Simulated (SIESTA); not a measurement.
**Worked example: self-consistent single point of CdSiP₂ (I-42d, 8 atoms in the cell) in SIESTA**

Method of the run: GGA PBE, numerical atomic orbitals DZP, PseudoDojo PBE standard norm-conserving potentials (rewritten from UPF to PSML) (SIESTA).

Input:

```
# files in the folder: Cd.psml Si.psml P.psml (PseudoDojo PBE standard)
SystemName  CdSiP2
SystemLabel cdsip2

NumberOfAtoms                8
NumberOfSpecies              3
%block ChemicalSpeciesLabel
  1 48 Cd
  2 14 Si
  3 15 P
%endblock ChemicalSpeciesLabel
LatticeConstant              1.0 Ang
%block LatticeVectors
    -2.752495000    2.752495000    5.424324000
     2.752495000   -2.752495000    5.424324000
     2.752495000    2.752495000   -5.424324000
%endblock LatticeVectors
AtomicCoordinatesFormat      Ang
%block AtomicCoordinatesAndAtomicSpecies
    -0.000000000    2.752495000    2.712162000  1
     0.000000000    0.000000000    0.000000000  1
     2.752495000    0.000000000    2.712162000  2
     0.000000000    0.000000000    5.424324000  2
     1.376247500    1.416984426   -1.356081000  3
     1.376247500    1.335510574    4.068243000  3
     4.088005574    1.376247500    1.356081000  3
    -1.335510574    1.376247500    6.780405000  3
%endblock AtomicCoordinatesAndAtomicSpecies

XC.functional                GGA
XC.authors                   PBE
PAO.BasisSize                DZP
PAO.EnergyShift              0.01 Ry
MeshCutoff                   400 Ry
%block kgrid.MonkhorstPack
    5   0   0  0.0
    0   5   0  0.0
    0   0   5  0.0
%endblock kgrid.MonkhorstPack
OccupationFunction           MP
OccupationMPOrder            0
ElectronicTemperature        136.0 meV

MaxSCFIterations             150
SCF.Mixer.Method             Pulay
SCF.Mixer.Weight             0.25
SCF.Mixer.History            8
SCF.DM.Tolerance             1.0E-04
Diag.ParallelOverK           true
WriteForces                  true
Charge.Mulliken              end
```

Output (repeated stretches shortened):

```
reinit: Reading from file input.fdf

reinit: System Name: CdSiP2
reinit: System Label: cdsip2

coor:   Atomic-coordinates input format  =     Cartesian coordinates
coor:                                          (in Angstroms)

siesta: Atomic coordinates (Bohr) and species
siesta:     -0.00000   5.20146   5.12524  1        1
siesta:      0.00000   0.00000   0.00000  1        2
siesta:      5.20146   0.00000   5.12524  2        3
siesta:      0.00000   0.00000  10.25049  2        4
siesta:      2.60073   2.67771  -2.56262  3        5
siesta:      2.60073   2.52375   7.68787  3        6
siesta:      7.72521   2.60073   2.56262  3        7
siesta:     -2.52375   2.60073  12.81311  3        8

siesta: System type = bulk

initatomlists: Number of atoms, orbitals, and projectors:      8   116   144

siesta: ******************** Simulation parameters ****************************
redata: Spin configuration                          = none
redata: Time-Reversal Symmetry                      = T
redata: Number of Atomic Species                    =        3
redata: Mesh Cutoff                                 =   400.0000 Ry
redata: Net charge of the system                    =     0.0000 |e|
redata: Min. number of SCF Iter                     =        0
redata: Max. number of SCF Iter                     =      150
redata: SCF convergence failure will abort job
redata: SCF mix quantity                            = Hamiltonian
redata: Mix DM or H after convergence               =   F
redata: Recompute H after scf cycle                 =   F
redata: Mix DM in first SCF step                    =   T
redata: No kicks to SCF
redata: DM Mixing Weight for Kicks                  =     0.5000
redata: Require Harris convergence for SCF          =   F
redata: Harris energy tolerance for SCF             =     0.000100 eV
redata: Require DM convergence for SCF              =   T
   [... lines left out ...]
diag: Used triangular part                          = Lower
diag: Absolute tolerance                            =  0.100E-15
diag: Orthogonalization factor                      =  0.100E-05
diag: Memory factor                                 =  1.0000

superc: Internal auxiliary supercell:     5 x     5 x     7  =     175
superc: Number of atoms, orbitals, and projectors:   1400  20300  25200

                        Single-point calculation

superc: Internal auxiliary supercell:     5 x     5 x     7  =     175
superc: Number of atoms, orbitals, and projectors:   1400  20300  25200

outcell: Unit cell vectors (Ang):
       -2.752495    2.752495    5.424324
        2.752495   -2.752495    5.424324
        2.752495    2.752495   -5.424324

outcell: Cell vector modules (Ang)   :    6.676507    6.676507    6.676507
outcell: Cell angles (23,13,12) (deg):    131.3055    131.3055     71.3281
outcell: Cell volume (Ang**3)        :    164.3837
new_DM -- step:     1
Initializing Density Matrix...

Attempting to read DM from file... Failed...
DM filled with atomic data:

InitMesh: MESH = 72 x 72 x 54 = 279936
InitMesh: Mesh cutoff (required, used) =   400.000   417.219 Ry

stepf: Methfessel-Paxton step function
       Using Hermite-Gauss polynomials of order  0
        iscf     Eharris(eV)        E_KS(eV)     FreeEng(eV)     dDmax    Ef(eV) dHmax(eV)
   scf:    1   -10471.283702   -10510.258866   -10510.258866  1.592717 -3.001663 18.194122
   scf:    2   -10528.995093   -10522.460902   -10522.460902  0.304239 -3.061697  3.615628
   scf:    3   -10523.389492   -10523.027728   -10523.027728  0.087449 -3.087862  0.788886
   scf:    4   -10523.081514   -10523.067305   -10523.067305  0.031888 -3.101681  0.074627
   scf:    5   -10523.067645   -10523.067765   -10523.067765  0.002109 -3.180586  0.061610
   scf:    6   -10523.067422   -10523.067789   -10523.067789  0.003776 -3.115256  0.069324
   scf:    7   -10523.068035   -10523.067945   -10523.067945  0.001436 -3.103717  0.014079
   scf:    8   -10523.067942   -10523.067949   -10523.067949  0.000563 -3.194125  0.009168
   scf:    9   -10523.067949   -10523.067951   -10523.067951  0.000415 -3.101964  0.004929
   scf:   10   -10523.067952   -10523.067952   -10523.067952  0.000130 -3.100949  0.000090
   scf:   11   -10523.067952   -10523.067952   -10523.067952  0.000003 -3.100927  0.000014
SCF Convergence by DM+H criterion
max |DM_out - DM_in|         :     0.0000025091
max |H_out - H_in|      (eV) :     0.0000140299
SCF cycle converged after 11 iterations

Using DM_out to compute the final energy and forces

siesta: E_KS(eV) =           -10523.0680

siesta: E_KS - E_eggbox =    -10523.0680

siesta: Atomic forces (eV/Ang):
     1    0.000308    0.000789   -0.000488
     2    0.000789    0.000308   -0.000488
     3    0.000143    0.000015   -0.000607
     4    0.000015    0.000143   -0.000607
     5   -0.000674    2.383570    0.000534
     6   -0.000560   -2.384000   -0.000546
     7   -2.384000   -0.000560   -0.000546
     8    2.383570   -0.000674    0.000534
   Tot   -0.000408   -0.000408   -0.002213
   Max    2.384000
   Res    0.973176    sqrt( Sum f_i^2 / 3N )
   Max    2.384000    constrained

Stress tensor Voigt[x,y,z,yz,xz,xy] (kbar):      -48.64      -48.64      -39.35        0.24        0.24       -0.17
(Free)E + p*V (eV/cell)   -10518.3952
Target enthalpy (eV/cell)   -10523.0680

siesta: Program's energy decomposition (eV):
siesta: Ebs     =     -1778.824089
siesta: Eions   =     15540.927515
siesta: Ena     =      2472.688981
siesta: Ekin    =      3703.956756
siesta: Enl     =       375.230151
siesta: Eso     =         0.000000
siesta: Edftu   =         0.000000
siesta: DEna    =        91.087110
siesta: DUscf   =         3.027888
siesta: DUext   =         0.000000
siesta: Ex      =     -1522.201777
siesta: Ec      =      -105.929545
siesta: Exc     =     -1628.131322
siesta: Eharris =    -10523.067952
siesta: Etot    =    -10523.067952
siesta: FreeEng =    -10523.067952

siesta: Atomic forces (eV/Ang):
siesta:      1    0.000308    0.000789   -0.000488
siesta:      2    0.000789    0.000308   -0.000488
siesta:      3    0.000143    0.000015   -0.000607
siesta:      4    0.000015    0.000143   -0.000607
siesta:      5   -0.000674    2.383570    0.000534
siesta:      6   -0.000560   -2.384000   -0.000546
siesta:      7   -2.384000   -0.000560   -0.000546
siesta:      8    2.383570   -0.000674    0.000534
siesta: ----------------------------------------
   [... lines left out ...]
siesta: Cell volume =        164.383677 Ang**3
siesta:          45.54289302         86.91958974  kBar
   [... lines left out ...]
               3Pdxy   3Pdyz   3Pdz2   3Pdxz   3Pdx2-y2
   3  4.040   0.968   0.263   0.556   0.549   0.556   0.182   0.201   0.182
              0.133   0.133   0.098   0.133   0.086
   4  4.040   0.968   0.263   0.556   0.549   0.556   0.182   0.201   0.182
              0.133   0.133   0.098   0.133   0.086

Species: P
Atom  Qatom  Qorb
               3s      3s      3py     3pz     3px     3py     3pz     3px
               3Pdxy   3Pdyz   3Pdz2   3Pdxz   3Pdx2-y2
   5  4.969   1.278   0.204   0.772   0.785   0.795   0.294   0.291   0.300
              0.057   0.059   0.037   0.058   0.039
   6  4.969   1.278   0.204   0.772   0.785   0.795   0.294   0.291   0.300
              0.057   0.059   0.037   0.058   0.039
   7  4.969   1.278   0.204   0.795   0.785   0.772   0.300   0.291   0.294
              0.057   0.058   0.037   0.059   0.039
   8  4.969   1.278   0.204   0.795   0.785   0.772   0.300   0.291   0.294
              0.057   0.058   0.037   0.059   0.039

mulliken: Qtot =       68.000

Mulliken Atomic Populations:
Atom #   charge [q] valence [e]  Species
     1    -0.023102   20.023102  Cd
     2    -0.023102   20.023102  Cd
     3    -0.039602    4.039602  Si
     4    -0.039602    4.039602  Si
     5     0.031360    4.968640  P
     6     0.031344    4.968656  P
     7     0.031344    4.968656  P
     8     0.031360    4.968640  P
 Total     0.000000
```

The run converged in 11 iterations.

The starting cell was generated: these elements placed on a structure prototype, without a prior relaxation; it need not be a known phase or ordering of this composition. Its lattice was rescaled by a random factor within 2.5 % of one. Values carry the incompleteness of an atom-centred basis. With a pressure of about 5 GPa the cell is away from its equilibrium volume at this level. Forces in this geometry exceed 1 eV/Å.

Cost on one core of a shared machine: roughly 30 s.
